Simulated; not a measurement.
The parent structure is Ti in the hcp (Mg type) structure (space group P6_3/mmc, No. 194; relaxed with 0.1 eV smearing).

```yaml
crystal:
  lattice:
    - [2.86439, 0.00000, 0.00000]
    - [-1.43219, 2.48063, 0.00000]
    - [0.00000, 0.00000, 4.53728]
  atoms:
    - { symbol: Ti, position: [0.66667, 0.33333, 0.75000] }
    - { symbol: Ti, position: [0.33333, 0.66667, 0.25000] }
```

Cartesian axes are those of the cell as printed.

Calculations: LDA, no spin-orbit coupling.

For the base:

| Item | Value |
|---|---|
| Shortest interatomic distance | 280.7 pm |

Now apply this change: the cell is compressed by 1.50 % along z with no lateral relaxation, atoms relaxed at fixed cell.

**Question.** What happens to the stress?

**Answer.** The stress (xx, yy, zz, yz, xz, xy; compression positive) amounts to (1.4, 1.4, 3.2, 0.0, 0.0, 0.0) GPa.

**Question.** What happens to the shortest interatomic distance?

**Answer.** The shortest interatomic distance falls by 2.7 pm to 278.0 pm.

**Question.** What happens to the energy relative to the base?

**Answer.** The energy rises by 2.4 meV/atom.

The cells carry an imposed strain or load. No phonon test of stability was made. The final runs are not spin-polarised.
